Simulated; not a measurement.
## By hand: surface energy of the ZnMo2C(0001) slab, the mean of its two faces

This concerns the surface energy of the ZnMo2C(0001) slab, the mean of its two faces. Reaction: 4 ZnMo2C (P6₃/mmc) → cell A.

A: a slab of ZnMo2C (P6₃/mmc) cut along (0001), 16 atoms, hexagonal cell of 3.03 Å (8.0 Å²), symmetry P3m1 within 0.02 Å, 24.6 Å thick under 16 Å of vacuum, in-plane vectors held at the crystal's; planes from bottom to top: (Zn | Mo | C | Mo) × 4, its two faces unlike (dipole correction applied); all atoms within 0.5 Å of the crystal's sites, in a cell too small to show a reconstruction; the host is a structure built by hand that this text hasn't matched to a measured one; spin state with PBE: run without spin.

Method: PAW, neutral cells at 0 K with nuclei at rest, on structures from PBE. The program runs with its default PAW set. Other levels take these structures. The lattices are those relaxed with PBE, so at other levels the solids can be strained, which adds to the spread. A dispersion term (D3(BJ), or D4 for r2SCAN) was computed beside these levels and is taken off wherever the name lacks it.

Total energies of the cells in eV, at zero smearing width. They compare only within one column; the weights balance every element.

| cell | atoms | weight | r2SCAN | LDA |
|---|---|---|---|---|
| A: ZnMo2C(0001) slab | 16 | +1 | -54048.36239 | -52698.27866 |
| ZnMo2C (P6₃/mmc) | 8 | −2 | -27025.13307 | -26350.18651 |

r2SCAN: (-54048.36239) − 2 × (-27025.13307) = 1.9038 eV; dividing by 2 × 7.970 Å² and converting at 16.022 J/m² per eV/Å² gives 1.91 J/m².

LDA: (-52698.27866) − 2 × (-26350.18651) = 2.0944 eV; dividing by 2 × 7.970 Å² and converting at 16.022 J/m² per eV/Å² gives 2.11 J/m².
